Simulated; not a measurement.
Consider SiO2 in the rutile structure (space group P4_2/mnm, No. 136; a = 4.155 Å, c = 2.661 Å).

Computed with an electronic-structure code, LDA, PAW, cutoff 420 eV, no spin-orbit coupling.

Strains are applied to the cell and any free atomic positions relax.

One change was made to it. Results:

| quantity | base | after |
|---|---|---|
| pressure (mean of the normal stresses, compression positive) | -0.1 kbar | 354.7 kbar |
| valence-band top at Γ (three highest levels, from the VBM) | 0.00, -0.91, -0.91 eV | 0.00, -1.00, -1.00 eV |
| width of the top valence band | 2.76 eV | 3.09 eV |
| electron mass | 0.40 mₑ along c, 0.52 mₑ across (at Γ) | 0.25 mₑ along c, 0.85 mₑ across (at Γ) |

### Question
What was done to the base?
A) isotropic strain −0.60 %
B) isotropic strain −1.20 %
C) isotropic strain −2.40 %
D) isotropic strain −3.00 %

### Answer
D, isotropic strain −3.00 %. For comparison, the valence-band top at Γ in the other runs: isotropic strain −2.40 % gives 0.00, -0.98, -0.98 eV; isotropic strain −1.20 % gives 0.00, -0.95, -0.95 eV; isotropic strain −0.60 % gives 0.00, -0.93, -0.93 eV.

The levels and masses belong to the bands next to the band gap. Masses are band curvatures over ±0.01 Å⁻¹ around the edge. Whether these cells are dynamically stable was not tested.
